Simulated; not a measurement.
Base system: TiAl (space group P4/mmm, No. 123; a = 2.8239 Å, c = 4.0746 Å; relaxed with 0.1 eV smearing). Axes: x, y, z lie along a, b, c of the conventional cell.

(Cell as relaxed with PBE.)

Levels (PAW, earlier PAW set): PBE (420 eV, spin-orbit coupling left out); PBEsol (420 eV, no SOC).

Each level relaxes its own structure.

```csv
base,PBE,PBEsol
volume per atom,16.25 Å³,15.78 Å³
lattice parameter a,2.824 Å,2.796 Å
band gap,zero,zero
```

The change: the symmetric strain tensor [0.0178 0.0006 0.0016; 0.0006 0.0049 0.0119; 0.0016 0.0119 -0.0097], atoms relaxed at fixed cell.

| quantity | PBE | PBEsol |
|---|---|---|
| energy relative to the base (free energy F) | +5.9 meV/atom | +6.0 meV/atom |
| pressure (mean of the normal stresses, compression positive) | -1.3 GPa | -1.4 GPa |

The two differ in detail. Neither level is exact; PBEsol is the comparison here, not a measurement.

Stability against distortions was not tested. The final runs are not spin-polarised.
